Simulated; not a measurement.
B interstitial started as a split pair with C in diamond (start: split with C along <100>; 216-site cell, 2×2×2 shifted sampling). Computed with PBE, PAW (plane waves to 420 eV). Total energies of the localised charge states, counted from that of charge +1, and their image corrections (point charge with alignment); the host's valence-band maximum lies at 13.244 eV on the cells' energy zero and its gap is 4.13 eV.

| charge | moment (μB) | E − E(first) (eV) | correction (eV) |
|---|---|---|---|
| +1 | not spin-polarised | 0.000 | 0.374 |
| 0 | 1.0 | 14.695 | 0.000 |
| −1 | 0.0 | 31.318 | 0.224 |

### Question
Derive the transition levels above the valence-band maximum and say which of them are thermodynamic.

### Answer
A level is the Fermi energy at which two charges have equal formation energy: ε(q/q′) = [E(q′) + corr(q′) − E(q) − corr(q)] / (q − q′) − E_VBM.
ε(+1/0) = [(14.695 + 0.000) − (0.000 + 0.374)] / 1 − 13.244 = 1.08 eV
ε(0/−1) = [(31.318 + 0.224) − (14.695 + 0.000)] / 1 − 13.244 = 3.60 eV
Thermodynamic levels at least 0.1 eV inside the gap: (+1/0) at 1.08 eV; (0/−1) at 3.60 eV. They hold to tenths of an eV in this cell. Charges with a result: +2, +1, 0, −1. Others weren't obtained, and one of them could lie lower, also by skipping a charge. At charge +2 the carrier sat in host band states, shallow at most. The geometries come from one start.
